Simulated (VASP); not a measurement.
GaN: band gap against strain

GaN (wurtzite, P6_3mc, 11.115 Å³/atom and stress up to 0.24 GPa in the relaxed cell, c along z) under an equal strain ε along x and y, with z held. LDA in VASP (plane waves, PAW), 600 eV, 12×12×6 Γ-centred mesh, Gaussian smearing 0.05 eV; ions are relaxed, or left where forces stay under 0.02 eV/Å, within the symmetry of each cell. Gaps are the smallest on the run's k-mesh, which can miss an edge that lies off it, without spin-orbit coupling; in all rows the valence edge lies at Γ and the conduction edge at Γ.

Here s stands for strain and Eg for gap.

| strain (%) | gap (eV) |
|---|---|
| 0.00 | 2.113 |
| 0.50 | 2.062 |
| 1.00 | 1.994 |
| 1.50 | 1.913 |
| 3.00 | ? |

Taking a straight line for Eg over the 4 complete rows: Means: s 0.75000, Eg 2.0205. About the means, the sum of products is -0.16700 and the sum of squares of s is 1.2500; the slope is their ratio. Least squares gives Eg = 2.1207 - 0.13360·s. Residuals (row less fit): -0.0077, 0.0081, 0.0069, -0.0073; standard error 0.0106 (degrees of freedom: 2). Over these rows the gap moves by -13.4 ± 1.0 eV per unit strain.

**Question.** What does the fit predict for Eg at s = 3.00, and how far is the calculated value from it?

**Answer.** Eg = 2.1207 - 0.13360 × 3.0 = 1.7199 eV. The calculation gives 1.676 eV, 0.0439 eV below the prediction (10.0 % of the range of Eg in the table). The row lies outside the fitted rows, so this is an extrapolation. From the scatter of the fitted rows alone, a prediction at this place has a standard error of 0.0245 eV, so the miss is 1.8 times that.

A polynomial of degree 2 through the 6 other runs of the series gives 1.658 there. The gap falls more slowly at first than in the later rows. This is as expected where in-plane tension lifts the crystal-field singlet of wurtzite GaN above the doublet at the valence top, so the straight line mixes the slopes of two band edges and isn't the deformation potential of either.
